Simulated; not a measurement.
# wurtzite ZnO: the defect Zn vacancy + N on the O site

Level of theory: PBE, PAW (plane waves to 420 eV). A supercell of 96 sites (3×2×2 repeats of a cell of 8 atoms) was used; the energies come from a 2×2×2 shifted sampling of its zone. Sites at the start: the Zn site; O 2.01 Å away, along c. A cell of this size leaves errors of a few tenths of an eV. The semilocal functional narrows the gap, so deep levels can fall outside it. Spin–orbit coupling is left out. Each state is the lowest found from its start.

The name describes the start; the neighbours show where the atoms ended.

| charge | moment (μB) | largest move off a lattice site (Å) | neighbours of the last N atom of the defect at the end (Å) | above the lowest spin state (eV) |
|---|---|---|---|---|
| +1 | 2.0 | 0.28 | Zn 1.94, Zn 1.94, Zn 1.96, Zn 2.96, O 3.03, O 3.03, O 3.03 | 0.00 |
| +1 | not spin-polarised | 0.22 | Zn 1.92, Zn 1.92, Zn 1.92, Zn 3.06, O 3.07, O 3.07, O 3.07 | 0.32 |
| 0 | 3.0 | 0.25 | Zn 1.94, Zn 1.94, Zn 1.94, Zn 2.98, O 3.05, O 3.05, O 3.05 | 0.00 |
| 0 | 3.0 | 0.26 | Zn 1.94, Zn 1.94, Zn 1.94, Zn 2.98, O 3.05, O 3.05, O 3.05 | 0.00 |
| −1 | 2.0 | 0.25 | Zn 1.93, Zn 1.93, Zn 1.93, Zn 2.97, O 3.06, O 3.06, O 3.06 | 0.00 |
| −1 | not spin-polarised | 0.22 | Zn 1.91, Zn 1.91, Zn 1.91, Zn 3.03, O 3.07, O 3.07, O 3.07 | 0.36 |

Starting moments that weren't kept: charge 0 began with 1 μB and ended with 3.0.

All states together cost very roughly 11 core-hours.
